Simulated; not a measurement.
CdI2 (P6₃mc, No. 186, 6 atoms in the cell; start mp-28248; a measured phase of this formula has another space group)

Level of theory: PBE-D3(BJ) (plane waves, PAW).

Cell: relaxed at this level.

```json
{
 "interlayer_binding_energy": "14.0 meV/Å²",
 "layer_repeat_distance": "6.829 Å",
 "gap_between_the_layers": "3.369 Å"
}
```

Note: a polar monolayer was run without dipole correction; the relaxation could not lower the start's symmetry, so the cell can be a saddle point above a distorted one.

Spin–orbit coupling is not included.

The computed numbers hold no vibrational or temperature effects.

A start named mp-… is a Materials Project structure, which need not be a measured phase.
